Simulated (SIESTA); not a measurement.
Convergence test for a (100) slab of Sn (cut from a parent of space group no. 141; 8 atoms in the cell)

```
Sn
1.0
    3.27569     0.00000     0.00000
    0.00000     6.02200     0.00000
    0.00000     0.00000    18.82040
Sn
8
Direct
  0.25000   0.50000   0.42189
  0.00000   0.00000   0.42189
  0.75000   0.00000   0.26567
  0.50000   0.50000   0.26567
  0.25000   0.50000   0.73433
  0.00000   0.00000   0.73433
  0.75000   0.00000   0.57811
  0.50000   0.50000   0.57811
```

Computed with GGA PBE, numerical atomic orbitals DZP, PseudoDojo PBE standard norm-conserving potentials (rewritten from UPF to PSML) in SIESTA.

The starting cell comes from a database of computed structures (which also holds hypothetical and non-ambient phases and stackings), without a prior relaxation at this level. The slab is cut from that crystal, and its faces are unrelaxed. Its lattice was rescaled in the plane by a random factor within 2.5 % of one. Values carry the incompleteness of an atom-centred basis. Without a gap this mesh is coarse (it stands for a supercell whose shortest in-plane vector is 16 Å).

Held fixed: XC.functional = GGA; XC.authors = PBE; potentials = PseudoDojo PBE standard; PAO.BasisSize = DZP; PAO.EnergyShift = 0.005 Ry; MeshCutoff = 350 Ry; kgrid.MonkhorstPack = 5 3 1; OccupationFunction = FD; ElectronicTemperature = 1160.45 K; Slab.DipoleCorrection = vacuum; MaxSCFIterations = 150; SCF.Mixer.Method = Broyden; SCF.Mixer.Weight = 0.25; SCF.Mixer.History = 8; SCF.DM.Tolerance = 1.0E-05.

ΔF is the free energy per atom less that of the last row (28.0).

The series runs over vacuum between outermost atoms (Å) = 3.0; 4.0; 5.0; 6.0; 8.0; 10.0; 12.0; 15.0; 18.0; 22.0; 28.0.

**Question.** From which setting on does the largest force stay within 0.01 eV/Å of the last one?

**Answer.** From vacuum between outermost atoms (Å) = 8.0 on; the one before it is off by 0.017 eV/Å. The value it settles on is 0.083 eV/Å at this level of theory and with the other settings as held.

**Question.** From which setting on does the energy stay within 5 meV/atom of the last one?

**Answer.** From vacuum between outermost atoms (Å) = 6.0 on; the one before it is off by 16 meV/atom.

```
vacuum between outermost atoms (Å)  ΔF (meV/atom)  largest force (eV/Å)  iterations
----------------------------------  -------------  --------------------  ----------
3.0                                        -182.5                 0.151          14
4.0                                         -60.3                 0.273          20
5.0                                         -16.1                 0.112          16
6.0                                          -2.3                 0.100          15
8.0                                         -0.07                 0.083          14
10.0                                        -0.09                 0.084          15
12.0                                        -0.07                 0.084          15
15.0                                        -0.14                 0.083          15
18.0                                         0.06                 0.083          15
22.0                                        -0.02                 0.084          15
28.0                                         0.00                 0.083          15
```

Left out of this page: 1 run of the series outside the window shown, repeating another row's setting, or not comparable.
